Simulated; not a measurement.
A working input for TaCo2 (Fd-3m, 6 atoms in the cell) (DFT, LDA (PW92), plane waves, default PAW files made with PBE):

Input:
```yaml
crystal:
  lattice:
    - [0.00000000, 3.35500000, 3.35500000]
    - [3.35500000, 0.00000000, 3.35500000]
    - [3.35500000, 3.35500000, 0.00000000]
  atoms:
    - { symbol: Co, position: [0.62500000, 0.62500000, 0.62500000], spin: 3.0 }
    - { symbol: Co, position: [0.12500000, 0.62500000, 0.62500000], spin: 3.0 }
    - { symbol: Co, position: [0.62500000, 0.62500000, 0.12500000], spin: 3.0 }
    - { symbol: Co, position: [0.62500000, 0.12500000, 0.62500000], spin: 3.0 }
    - { symbol: Ta, position: [0.00000000, 0.00000000, 0.00000000] }
    - { symbol: Ta, position: [0.25000000, 0.25000000, 0.25000000] }
kpoints:
  mp_grid: { grid: [6, 6, 6] }
hamiltonian:
  xc: lda
  pseudopotentials: { kind: paw }
magnetization:
  spin_polarized: true
scf:
  occupations: { method: fermi_dirac, width: 0.05 }
output:
  forces: true
  eigenvalues: true
  stress: true
```

The run converged, with 44 iterations in all over 2 SCF loops: free energy E − TS (on the zero of these files) -39617.9470 eV; Fermi level (on the code's own zero) 19.64 eV; pressure -14.74 GPa; size of the cell's spin moment 0.73 μB. Each of these slips is then made, one at a time:

(1)
```diff
-    - [0.00000000, 3.35500000, 3.35500000]
-    - [3.35500000, 0.00000000, 3.35500000]
-    - [3.35500000, 3.35500000, 0.00000000]
+    - [0.00000000, 1.77539000, 1.77539000]
+    - [1.77539000, 0.00000000, 1.77539000]
+    - [1.77539000, 1.77539000, 0.00000000]
```

(2)
```diff
+  max_iter: 2
```

Q: Predict the outcome of each change.

A: 
(1) Cell lengths in the wrong unit (bohr against Å). The run ended without a result after 11 iterations.
```
refused after 11 iterations: one_centre_occupation = 2.74e0 (threshold 2.00e0); read on the Co atom at site 1 (counted from 0), in its partial waves of l = 1. The loop had accepted its state. The figure is how many electrons the atom's PAW partial-wave expansion lays in one spin orbital inside its sphere. Of a state that the partial waves describe, [...]
```

(2) An iteration limit that is too low. The run ended unconverged after 2 iterations.
```
did not converge after 2 iterations: magnetization_residual = 2.16e1 (threshold 1.00e-7), under the density mixer `msr1`, which `scf.mixing.algorithm: auto` chose by the deck's other keys (type `scf.mixing.algorithm: msr1` to keep it); raise `scf.max_iter`, which need not help a stalled SCF, or adjust the mixing (`scf.mixing`) or, under a smearing, [...]
```

The starting cell comes from a database of published, mostly measured structures (it also holds non-ambient and calculated ones), without a prior relaxation at this level. The moments shrank to a small part of their start, a low-spin state that need not be the lowest. The program warned that a starting moment was not kept. In the base run, with a pressure of about -15 GPa the cell is away from its equilibrium volume at this level. The program's pressure includes its estimate of the finite-basis (Pulay) stress.

Left out of this page: 3 runs of the series outside the window shown, repeating another row's setting, or not comparable.
